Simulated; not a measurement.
## Worked sum: formation energy of NaP16 (P1) from the elements

Subject: the formation energy of NaP16 (P1) from the elements. Reaction: Na (bcc) + 16 P (black phosphorus) → NaP16 (P1). A negative value means that the right-hand side lies lower. The value is per atom of the solid.

NaP16 (P1), 17 atoms in the cell; this is a hypothetical cell, built from black phosphorus by inserting one Na per 16 P and then relaxed, not a known compound's structure. Conventional cell: a = 6.5252 Å, b = 6.8116 Å, c = 8.9825 Å, α = 75.69°, β = 89.97°, γ = 61.48°.

The program with PAW potentials; structures come from PBE+D3(BJ) relaxations, nuclei static, no net charge. The program runs with its default PAW set. Other levels take these structures. The lattices are those relaxed with PBE+D3(BJ), so at other levels the solids can be strained, which adds to the spread. Larger cells are relaxed on a coarser mesh till forces fall under 0.03 eV/Å, which some starts already meet.

Total energies of the cells in eV, at zero smearing width. They compare only within one column; the weights balance every element.

| cell | atoms | weight | r2SCAN+D4 | PBEsol |
|---|---|---|---|---|
| NaP16 (P1) | 17 | +1 | -13637.95472 | -13316.80405 |
| Na (bcc) | 1 | −1 | -1488.61010 | -1475.86577 |
| P (black phosphorus) | 4 | −4 | -3037.10579 | -2960.14376 |

r2SCAN+D4: (-13637.95472) − (-1488.61010) − 4 × (-3037.10579) = -0.921 eV; dividing by 17 atoms gives -0.05 eV/atom.

PBEsol: (-13316.80405) − (-1475.86577) − 4 × (-2960.14376) = -0.363 eV; dividing by 17 atoms gives -0.02 eV/atom.

What follows from the r2SCAN+D4 value: A formula unit of NaP16 has 17 atoms, so it forms with -0.0542 × 17 = -0.921 eV, or -88.9 kJ/mol at 96.485 kJ/mol per eV.
